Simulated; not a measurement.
## Defect calculation: Ta_Al in spinel MgAl2O4

Method: PBE, PAW (plane waves to 420 eV). Cell: 56 sites, 1×1×1; final energies on a 2×2×2 Γ-centred mesh. Site at the start: the Al site. Charged cells carry a point-charge image correction with potential alignment at far atoms. Dielectric constants: PBE linear response of the host. These values are not converged in cell size to better than tenths of an eV.  Spin–orbit coupling is left out, which matters for these heavy elements. Each state is the lowest found from its start.

```json
[
 {"charge": "+2", "moment (μB)": "not spin-polarised", "point group": "D3d", "largest move off a lattice site (Å)": "0.10", "image correction with alignment (eV)": "1.99", "above the lowest spin state (eV)": "0.00"},
 {"charge": "+1", "moment (μB)": "1.0", "point group": "C2h", "largest move off a lattice site (Å)": "0.16", "image correction with alignment (eV)": "0.73", "above the lowest spin state (eV)": "0.00"},
 {"charge": "0", "moment (μB)": "2.0", "point group": "near D3d", "largest move off a lattice site (Å)": "0.26", "image correction with alignment (eV)": "0.00", "above the lowest spin state (eV)": "0.00"},
 {"charge": "0", "moment (μB)": "not spin-polarised", "point group": "C2h", "largest move off a lattice site (Å)": "0.26", "image correction with alignment (eV)": "0.00", "above the lowest spin state (eV)": "0.56"},
 {"charge": "−1†", "moment (μB)": "3.0", "point group": "–", "largest move off a lattice site (Å)": "0.33", "image correction with alignment (eV)": "-0.19", "above the lowest spin state (eV)": "0.00"}
]
```

† Not settled in this cell, so no level is given: charge −1: level within 0.1 eV of a band edge or past it.

Point groups are those of the whole cell at tolerances of 0.03 and 0.1 Å ("near" where only the looser one holds); none is given for unsettled states.

Starting moments that weren't kept: charge −1 began with 1 μB and ended with 3.0.

Transition levels above the valence-band maximum: ε(+2/+1) = 3.21 eV; ε(+1/0) = 4.17 eV. On the lower envelope of the bound states, inside the gap: (+2/+1) at 3.21 eV; (+1/0) at 4.17 eV.

Flagged in the runs: a doubtful potential alignment, a host whose relaxation on this sampling wasn't shown to rest.

All states together cost about 50 core-minutes (a rough figure).
